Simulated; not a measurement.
Reference: MgSe (P6_3mc), PBEsol with spin-orbit coupling, rigid bands (plane waves, PAW); axes and stresses refer to this cell.

```
MgSe
1.0
    4.22030     0.00000     0.00000
   -2.11015     3.65488     0.00000
    0.00000     0.00000     6.78278
Mg Se
2 2
Direct
  0.66667   0.33333   0.49759
  0.33333   0.66667   0.99759
  0.66667   0.33333   0.87741
  0.33333   0.66667   0.37741
```

The hole mass along x comes out as 2.4 mₑ, the hole conductivity mass comes out as 1.26 mₑ and the hole mass along z is 0.65 mₑ.

### Question
Change: uniaxial stress zz = 1 GPa (compression positive). What happens to hole mass along x, hole conductivity mass, hole mass along z?

### Answer
hole mass along x shrinks to 2.0 mₑ; hole conductivity mass falls to 0.73 mₑ; hole mass along z falls to 0.32 mₑ.

Masses are for dilute carriers at 300 K, harmonic means over directions unless an axis is named. Stresses and pressures are the targets of the relaxation.  The structure type is held under load, also where the real crystal would transform.

MgSe (P6_3mc) is not the form stable at room temperature and pressure; it is a metastable, high-pressure, high- or low-temperature or hypothetical form.
